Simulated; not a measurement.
The starting structures come from a database of crystals and need not be the phases stable at ambient conditions.

Evanescent states of Se (R-3, not sure to be the ambient phase, 6 atoms a cell, 25.2 Å³ an atom) along the normal of (101)

Level of theory: r2SCAN (plane waves, PAW).

No gap correction and no spin-orbit coupling.

Energies count from the valence-band top on an 8×8×8 mesh; κ is the least over a 6×6 mesh across the current. Both meshes can miss the true band edges, so the first and last rows are rough.

```tsv
E (eV)	κ (1/Å)	where
0.04	0.038	off Γ
0.12	0.095	off Γ
0.20	0.119	off Γ
0.28	0.133	off Γ
0.36	0.140	off Γ
0.44	0.143	off Γ
0.52	0.144	off Γ
0.60	0.144	off Γ
0.68	0.142	off Γ
0.76	0.140	off Γ
0.84	0.136	off Γ
0.92	0.131	off Γ
1.00	0.125	off Γ
1.08	0.117	off Γ
1.16	0.101	off Γ
1.24	0.072	off Γ
```

How thick must the barrier be to attenuate the transmission by 10^8 when the electrodes' Fermi level lies at 0.36 eV?

d = 8 ln 10 / (2 × 0.140) = 65.8 Å.
